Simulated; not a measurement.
Consider a 64-atom cell of (Mg,Zn)O started in the rock salt structure, site fractions Mg 0.125, Zn 0.875, short-range order -0.14 among the nearest mixed sites (0 is random, a negative value favours unlike neighbours), space group Pm-3m at the end, an ordered arrangement that its symmetry holds. Its start, already pre-relaxed with the CHGNet potential:

```
CELL_PARAMETERS angstrom
      8.64011     0.00000     0.00000
      0.00000     8.64011     0.00000
      0.00000     0.00000     8.64011
ATOMIC_POSITIONS crystal
  Zn 0.50026 0.00026 0.00000
  Mg 0.75000 0.25000 0.00000
  Zn 0.75000 0.00026 0.24974
  Zn 0.99974 0.00026 0.00000
  Mg 0.25000 0.25000 0.00000
  Zn 0.50026 0.49974 0.00000
  Mg 0.75000 0.75000 0.00000
  Zn 0.25000 0.00046 0.24954
  Zn 0.50026 0.25000 0.24974
  Zn 0.75000 0.49974 0.24974
  Zn 0.50046 0.00046 0.50000
  Mg 0.75000 0.25000 0.50000
  Zn 0.75000 0.00026 0.75026
  Zn 0.99974 0.49974 0.00000
  Zn 0.25000 0.75000 0.00000
  Zn 0.99974 0.25000 0.24974
  Zn 0.25000 0.49954 0.24954
  Zn 0.50046 0.75000 0.24954
  Zn 0.99954 0.00046 0.50000
  Zn 0.25000 0.25000 0.50000
  Zn 0.50046 0.49954 0.50000
  Zn 0.75000 0.75000 0.50000
  Zn 0.25000 0.00046 0.75046
  Zn 0.50026 0.25000 0.75026
  Zn 0.75000 0.49974 0.75026
  Zn 0.99954 0.75000 0.24954
  Zn 0.99954 0.49954 0.50000
  Zn 0.25000 0.75000 0.50000
  Zn 0.99974 0.25000 0.75026
  Zn 0.25000 0.49954 0.75046
  Zn 0.50046 0.75000 0.75046
  Zn 0.99954 0.75000 0.75046
  O  0.75000 0.25000 0.24935
  O  0.00036 0.50036 0.25036
  O  0.99674 0.25000 0.50000
  O  0.25000 0.25000 0.24674
  O  0.49964 0.50036 0.25036
  O  0.75000 0.75000 0.24673
  O  0.00036 0.99964 0.25036
  O  0.50326 0.25000 0.50000
  O  0.75000 0.49673 0.50000
  O  0.99953 0.75000 0.50000
  O  0.75000 0.25000 0.75065
  O  0.00036 0.50036 0.74964
  O  0.99935 0.25000 0.00000
  O  0.25000 0.75000 0.24953
  O  0.49964 0.99964 0.25036
  O  0.25000 0.49953 0.50000
  O  0.50047 0.75000 0.50000
  O  0.75000 0.00327 0.50000
  O  0.25000 0.25000 0.75326
  O  0.49964 0.50036 0.74964
  O  0.75000 0.75000 0.75327
  O  0.00036 0.99964 0.74964
  O  0.50065 0.25000 0.00000
  O  0.75000 0.49935 0.00000
  O  0.99674 0.75000 0.00000
  O  0.25000 0.00047 0.50000
  O  0.25000 0.75000 0.75047
  O  0.49964 0.99964 0.74964
  O  0.25000 0.49674 0.00000
  O  0.50326 0.75000 0.00000
  O  0.75000 0.00065 0.00000
  O  0.25000 0.00326 0.00000
```

The mixing enthalpy is taken against the end members in the rock salt type (which need not be the stable form of ZnO), relaxed in the same cell and mesh.

All values below come from PBE (plane waves to 420 eV, PAW). Spin–orbit coupling is left out; PBE gaps are too small against experiment. Its k-point mesh 2×2×2 shifted by 0.5, 0.5, 0.5, Fermi–Dirac width 0.01 eV.

### Question
Predict the alloy's mixing enthalpy and gap.

### Answer
The PBE relaxation barely changes the start: the volume per atom is 10.08 Å³ and the O–Zn bonds (within 1.22 times the sum of covalent radii) is 2.162 Å on average, from 2.155 to 2.187 (168). The Mg–O bonds (within 1.22 times the sum of covalent radii) comes out as 2.147 Å on average, from 2.134 to 2.166 (24) and the mixing enthalpy per site of the mixed sublattice is -4 meV. The departure of the mean lattice parameter from Vegard's line is under 0.15 %, inside the noise of the relaxations. The PBE gap over the mesh and listed points off it comes out as 0.93 eV.
